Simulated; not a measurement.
The reference is ZnS in the wurtzite structure (space group P6_3mc, No. 186; a = 3.8451 Å, c = 6.3057 Å). Axes: x lies along a and z along c of the hexagonal cell.

Levels (PAW): PBE (420 eV, spin-orbit coupling left out); r2SCAN (500 eV, scalar-relativistic without spin-orbit coupling).

Its gap is 2.08 eV with PBE and 2.64 eV with r2SCAN.

It is then changed as follows: uniaxial strain ε_xx = +2.68 %, all other strain components held at zero; the atoms relax in the strained cell.

With PBE the gap becomes 1.94 eV.

If the r2SCAN correction stayed the same, what would the r2SCAN gap be, and what does the r2SCAN run give?

A rigid correction of +0.56 eV gives 2.50 eV. The r2SCAN run gives 2.49 eV, so the two effects roughly add.

Single points use the geometry relaxed with PBE. Stability against distortions was not tested.
